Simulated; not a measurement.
## Unnamed-code run on LiCrS2 (P3m1, 4 atoms in the cell): self-consistent single point

Level of theory: LDA (PW92), default PAW files made with PBE (plane waves; the unnamed code).

Input:

Unnamed-code input:
```yaml
# LiCrS2
crystal:
  lattice:
    - [3.48381700, 0.00000000, 0.00000000]
    - [-1.74190900, 3.01707500, 0.00000000]
    - [0.00000000, 0.00000000, 5.95346600]
  atoms:
    - { symbol: Li, position_ang: [0.00000000, 0.00000000, 3.02673021] }
    - { symbol: Cr, position_ang: [0.00000000, 0.00000000, 0.00000000], spin: 3.0 }
    - { symbol: S, position_ang: [1.74191008, 1.00569066, 4.62203286] }
    - { symbol: S, position_ang: [-0.00000208, 2.01138434, 1.33143314] }
basis:
  ecutwfc: 420.0
kpoints:
  mp_grid: { grid: [8, 8, 4] }
hamiltonian:
  xc: lda
  pseudopotentials: { kind: paw }
magnetization:
  spin_polarized: true
scf:
  occupations: { method: fermi_dirac, width: 0.02 }
output:
  forces: true
  eigenvalues: true
  stress: true
```

Output (repeated stretches shortened):

```
WARN the atoms were moved onto the symmetric positions of the space group found under crystal.symmetry.tolerance 1.0e-5 (fractional …
WARN dft: RAYON_NUM_THREADS=1 ignored (pool sized by the plan → 1); use --threads N
Pseudopotentials: kind: paw
Pseudopotential: Li, paw, valence charge 3
Pseudopotential: Cr, paw, valence charge 14
Pseudopotential: S, paw, valence charge 6
Crystal: 4 atoms, lattice volume = 62.577 Å³
Basis set: ecut = 420 eV, 1213 PW (Γ)
Bands: 20, of which v1, the nominal top of the filled ones, is band 15 counted from 1 (14 counted from 0)
Symmetry: 6 space group operations
Space group: P3m1 (ITA 156), of the structure as read, at distance tolerance 4.0e-5 Å
Magnetic group: BNS 156.49 (UNI 1279), of the structure as read, at distance tolerance 4.0e-5 Å
k-points: 35 of 256 (time reversal used)
PAW frozen core: Cr, regenerated for the run's functional, and the local potential with it
PAW frozen core: S, regenerated for the run's functional, and the local potential with it
Initial density: superposition of atomic densities (chi_scale 0.1, normalization cell, long waves kept (reshape's long-wave potential 0.01 eV rms))
Starting moments: Σ|m| = 3 μB on 1 of 4 sites
Initial wavefunctions: pseudopotential atomic-orbital guess
Eigensolver: davidson
Functional: x = slater, c = lda
SCF iter   1: F=—  HF=-5267.978866 eV  |F-HF|=—  |Δ(HF+E_count)|=         —  Δρ=2.89e-2 (↑2.81e-2 ↓2.89e-2)  dr2=1.36e0  dr2_m=1.77e-1  M=2.995 μB ∫|m|=3.075 μB  β_m=0.30  ethr=3.10e-3  ⟨swp⟩=5.1  Hψ=6183  notcnv=0
Mixer restart at iter 1: flushing history
all-band conjugate gradients solve this SCF's bands
preconditioner: auto → Resta (q_TF=auto, 2.400 Å⁻¹)
spin=Collinear: Resta preconditioning applied to the charge; magnetization (m = ρ↑ − ρ↓) channel mixes plain (no charge-response kernel on spin).
SCF iter   2: F=—  HF=-5267.773052 eV  |F-HF|=—  |Δ(HF+E_count)|=   2.06e-1  Δρ=2.07e-2 (↑2.07e-2 ↓1.95e-2)  dr2=3.48e-1  dr2_m=1.36e-1  M=3.000 μB ∫|m|=3.121 μB  β_m=0.49  ethr=3.10e-3  ⟨swp⟩=2.0  Hψ=2381  notcnv=0  defer=65
SCF iter   3: F=—  HF=-5267.616324 eV  |F-HF|=—  |Δ(HF+E_count)|=   1.57e-1  Δρ=7.72e-3 (↑7.04e-3 ↓7.72e-3)  dr2=5.95e-2  dr2_m=1.69e-2  M=3.000 μB ∫|m|=3.162 μB  β_m=0.57  ethr=1.20e-3  ⟨swp⟩=2.0  Hψ=1834  notcnv=0  defer=67
SCF iter   4: F=—  HF=-5267.594365 eV  |F-HF|=—  |Δ(HF+E_count)|=   2.20e-2  Δρ=1.90e-3 (↑1.90e-3 ↓9.32e-4)  dr2=5.80e-3  dr2_m=3.59e-4  M=3.000 μB ∫|m|=3.190 μB  β_m=0.79  ethr=2.05e-4  ⟨swp⟩=2.5  Hψ=2322  notcnv=0  defer=67
SCF iter   5: F=—  HF=-5267.594836 eV  |F-HF|=—  |Δ(HF+E_count)|=   4.71e-4  Δρ=3.19e-4 (↑3.19e-4 ↓3.07e-4)  dr2=3.38e-4  dr2_m=1.72e-6  M=3.000 μB ∫|m|=3.190 μB  β_m=0.89  ethr=2.00e-5  ⟨swp⟩=2.3  Hψ=2267  notcnv=0  defer=67
SCF iter   6: F=—  HF=-5267.594839 eV  |F-HF|=—  |Δ(HF+E_count)|=   2.91e-6  Δρ=3.15e-4 (↑3.15e-4 ↓1.36e-4)  dr2=1.47e-4  dr2_m=5.53e-6  M=3.000 μB ∫|m|=3.190 μB  β_m=0.94  ethr=1.17e-6  ⟨swp⟩=2.6  Hψ=2334  notcnv=0  defer=67
SCF iter   7: F=—  HF=-5267.594843 eV  |F-HF|=—  |Δ(HF+E_count)|=   4.19e-6  Δρ=8.81e-5 (↑8.81e-5 ↓3.07e-5)  dr2=9.66e-6  dr2_m=6.78e-7  M=3.000 μB ∫|m|=3.191 μB  β_m=0.96  ethr=5.07e-7  ⟨swp⟩=2.2  Hψ=1837  notcnv=0  defer=67
SCF iter   8: F=—  HF=-5267.594841 eV  |F-HF|=—  |Δ(HF+E_count)|=   1.56e-6  Δρ=1.96e-5 (↑1.96e-5 ↓1.18e-5)  dr2=7.56e-7  dr2_m=1.22e-8  M=3.000 μB ∫|m|=3.191 μB  β_m=0.97  ethr=3.33e-8  ⟨swp⟩=2.5  Hψ=2150  notcnv=0  defer=67
SCF iter   9: F=—  HF=-5267.594841 eV  |F-HF|=—  |Δ(HF+E_count)|=   1.33e-7  Δρ=3.83e-6 (↑3.83e-6 ↓2.44e-6)  dr2=2.76e-8  dr2_m=3.98e-10  M=3.000 μB ∫|m|=3.191 μB  β_m=0.98  ethr=2.61e-9  ⟨swp⟩=2.2  Hψ=1947  notcnv=0  defer=67
SCF iter  10: F=-5267.594841 eV  HF=-5267.594841 eV  |F-HF|=3.31e-10  |Δ(HF+E_count)|=  9.92e-10  Δρ=6.53e-7 (↑6.53e-7 ↓3.50e-7)  dr2=6.92e-10  dr2_m=2.71e-11  M=3.000 μB ∫|m|=3.191 μB  ethr=9.52e-11  ⟨swp⟩=3.9  Hψ=4913  notcnv=0
SCF 1 converged in 10 iterations: F = -5267.594841 eV  dr2 = 6.92e-10
SCF converged after 10 iterations
Magnetization: 3.0000 μB (16.0000 up, 13.0000 down)
Absolute magnetization: 3.1909 μB (∫|ρ↑−ρ↓|, with the PAW one-centre terms)
Spin contamination: 0.0559 ħ² per cell (⟨S²⟩ above its minimum at these occupations)
Per-site moments (μB): [0.0030, 2.6604, -0.0196, -0.0246]
Free energy (F): -5267.594841 eV
Harris-Foulkes:  -5267.594841 eV  (|F-HF|=3.31e-10)
Internal energy: -5267.594839 eV  (E = F + TS)
E sigma→0 (E₀):  -5267.594840 eV
Entropy (-TS):   -0.000003 eV (-0.001 meV/atom)
Fermi energy:    8.061322 eV
--- Per-component energies (eV) ---
  E_band       = -350.303851
  E_kinetic    = 578.998403
  E_local      = -2617.494111  (includes V_loc(G=0)·N_el)
  E_nonlocal   = 111.481546
  E_hartree    = 1104.011807
  E_xc         = -341.655646
  E_vxc        = -367.034843  (∫ρ·V_xc dr)
  E_paw        = -2298.752456  (= ΣΔE_a)
  E_vpaw       = -264.280033  (= ΣTr[D̂ρ^β])
  E_aug_tail   = 0.000373  (compensation charges beyond the density's cutoff)
  E_ewald      = -1804.856276
  E_core_change = 0.671520  (= ΣΔE_core)
  E_smearing   = -0.000003  (= −TS)
  E_closure    = 0.000000  (closes the sum)
  Σ components = -5267.594841   (vs F -5267.594841, Δ=0.00e0)
--- Forces (eV/Å), atoms counted from 1 ---
  atom   1  Li     0.00000000    -0.00000000    -0.11178951
  atom   2  Cr    -0.00000000     0.00000000     0.12066457
  atom   3  S     -0.00000000     0.00000000     0.45286640
  atom   4  S      0.00000000    -0.00000000    -0.46174255
  max |Σ_I F_I| component: 1.08e-6 eV/Å
--- Stress (GPa, compression-positive) ---
       -5.638888      -0.000000       0.000000
       -0.000000      -5.638888      -0.000000
        0.000000      -0.000000      -5.868010
  P = ⅓ Tr σ = -5.7153 GPa (-57.153 kbar)
  The stress holds the Pulay correction. Without it, at fixed plane waves, as pw.x and ABINIT print it: P = -5.7575 GPa
--- Band table (eV; the first three rows and the last of 70) ---
  k-point 0 ↑: bands = ["-64.1831", "-36.8704", "-35.9007", "-35.8439", "-35.8439", "-6.1787", "-4.6118", "2.0320", "4.2938", "4.2938", "6.5548", "6.5548", "6.9285", "6.9583", "7.2899", "7.2899", "9.9218", "9.9218", "12.5522", "12.8678"]
  k-point 1 ↑: bands = ["-64.1831", "-36.8705", "-35.9006", "-35.8439", "-35.8439", "-6.0993", "-4.7628", "2.4552", "4.2999", "4.2999", "5.8922", "6.5475", "6.5475", "7.2612", "7.2612", "7.3530", "9.9865", "9.9865", "12.6632", "13.6072"]
  k-point 2 ↑: bands = ["-64.1831", "-36.8707", "-35.9004", "-35.8439", "-35.8439", "-6.0015", "-4.9286", "3.0622", "4.3060", "4.3060", "5.0335", "6.5411", "6.5411", "7.2320", "7.2320", "7.4131", "10.0531", "10.0531", "13.1525", "13.7846"]
  k-point 34 ↓: bands = ["-61.3605", "-36.8658", "-33.1832", "-33.1063", "-33.0966", "-4.3096", "-4.2523", "2.7224", "3.1419", "3.6998", "4.5359", "5.4313", "5.5496", "9.0966", "9.7093", "9.8320", "10.5615", "11.1886", "13.2997", "13.5549"]
```

The run converged in 10 iterations.

The starting cell comes from a database of computed structures (which also holds hypothetical and non-ambient phases and stackings), without a prior relaxation at this level. Its lattice was rescaled by up to half a per cent. One atom was moved a little off its site on purpose. With one magnetic atom in the cell only a parallel order is possible. With a pressure of about -6 GPa the cell is away from its equilibrium volume at this level. The unnamed code's pressure includes its estimate of the finite-basis (Pulay) stress.
